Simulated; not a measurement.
The reference is VN in the rock salt structure (space group Fm-3m, No. 225; weakly magnetic (sensitive to the mesh)).

VN is taken in the cubic space group Fm-3m (No. 225), the rock salt structure, Pearson symbol cF8. Lattice parameters: a = b = c = 4.1029 Å, α = β = γ = 90.00°. N on 4a has 6 V at 2.051 Å (octahedral). V on 4b sees 6 N at 2.051 Å (octahedral). (Neighbours: up to the widest gap in distance over summed covalent radii, below 1.35, at either atom; cation-cation and far metal-metal contacts left out.)
(The calculation used a cell of 2 atoms; values per cell refer to that cell.)

Level of theory: r2SCAN/PAW, no spin-orbit coupling.

Before the change:

```
Property                 Result
-------------------  ----------
Lattice parameter a  7.753 bohr
```

One thing is altered: cell and atoms relaxed at a pressure of 60 GPa.

Predict the new lattice parameter a.

The lattice parameter a falls by 0.3447 bohr to 7.409 bohr.

The magnetic state is the one reached from the starting moments; the real material's order can differ, and small cells can't hold many antiferromagnetic ones. Load acts through the strain it causes; cell and atoms are relaxed under it. Stability against distortions was not tested. No other phases were tried under pressure. Starting moments died away, wholly or in part, for pressure 60 GPa and the base; another magnetic solution may exist.
